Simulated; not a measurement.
Base system: CuCl in the zinc blende structure (space group F-43m, No. 216; a = 5.424 Å).

(Cell as relaxed with PBE.)

Levels (PAW): PBE (420 eV, spin-orbit coupling left out); PBEsol (420 eV, no spin-orbit coupling).

Each level relaxes its own structure.

| base | PBE | PBEsol |
|---|---|---|
| volume per atom | 19.95 Å³ | 18.50 Å³ |
| lattice parameter a | 5.424 Å | 5.290 Å |
| band gap | 0.53 eV | 0.55 eV |

One thing is altered: full substitution Cu → Fe, then cell and atoms are relaxed.

| quantity | PBE | PBEsol |
|---|---|---|
| lattice parameter a | 5.347 Å | 5.219 Å |
| magnetic state | ferromagnetic | ferromagnetic |

PBE's lattice parameter a lies 0.128 Å above PBEsol's (2.5 %); the two agree on the magnetic state. Neither level is exact; PBEsol is the comparison here, not a measurement.

Stability against distortions was not tested. As relaxed here, FeCl is a hypothetical phase, not in the database extracts checked. No Hubbard U is applied and the magnetic state is the run's own (FeCl ferromagnetic); other magnetic orders, which need larger cells, were not tried and can change the gap. Spin-polarised in the final run: PBE FeCl and PBEsol FeCl; the other runs are not.
